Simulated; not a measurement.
Thickness series in Eu

The parent structure is Eu in the bcc (W type) structure (space group Im-3m, No. 229; a = 4.381 Å; ferromagnetic). Axes: x, y, z lie along the cube axes.

Free-standing slabs (1 atom(s) a layer) normal to [110] with 15 Å of vacuum; in-plane cell held at bulk.

Level of theory: PBE, PAW, cutoff 420 eV, scalar-relativistic without spin-orbit coupling, earlier PAW set.

Notes on the quantities. excess energy per area of both faces: slab less bulk energy over the cell's area: twice a surface energy; uncertain by up to 0.08 J/m²; layer's space group: with vacuum.

```json
[
 {"variant": "base", "excess energy per area of both faces": "–", "largest site moment": "7.01 μB", "layer's space group": "–", "thickness between the outermost nuclei": "–"},
 {"variant": "1 layer", "excess energy per area of both faces": "–", "largest site moment": "7.14 μB", "layer's space group": "Cmmm (No. 65)", "thickness between the outermost nuclei": "–"},
 {"variant": "2 layers", "excess energy per area of both faces": "0.99 J/m²", "largest site moment": "7.05 μB", "layer's space group": "Cmme (No. 67)", "thickness between the outermost nuclei": "2.94 Å"},
 {"variant": "3 layers", "excess energy per area of both faces": "1.04 J/m²", "largest site moment": "7.07 μB", "layer's space group": "Cmmm (No. 65)", "thickness between the outermost nuclei": "6.07 Å"},
 {"variant": "4 layers", "excess energy per area of both faces": "1.02 J/m²", "largest site moment": "7.07 μB", "layer's space group": "Cmme (No. 67)", "thickness between the outermost nuclei": "9.15 Å"},
 {"variant": "5 layers", "excess energy per area of both faces": "1.03 J/m²", "largest site moment": "7.08 μB", "layer's space group": "Cmmm (No. 65)", "thickness between the outermost nuclei": "12.26 Å"},
 {"variant": "6 layers", "excess energy per area of both faces": "1.0 J/m²", "largest site moment": "7.07 μB", "layer's space group": "Cmme (No. 67)", "thickness between the outermost nuclei": "15.38 Å"},
 {"variant": "7 layers", "excess energy per area of both faces": "1.0 J/m²", "largest site moment": "7.07 μB", "layer's space group": "Cmmm (No. 65)", "thickness between the outermost nuclei": "18.48 Å"}
]
```

The magnetic state is the one reached from the starting moments; the real material's order can differ, and small cells can't hold many antiferromagnetic ones. The state of the 4f shell was not checked for lower solutions. Slab and bulk use different k-meshes, which limits the precision of the excess energy. Whether these cells are dynamically stable was not tested.
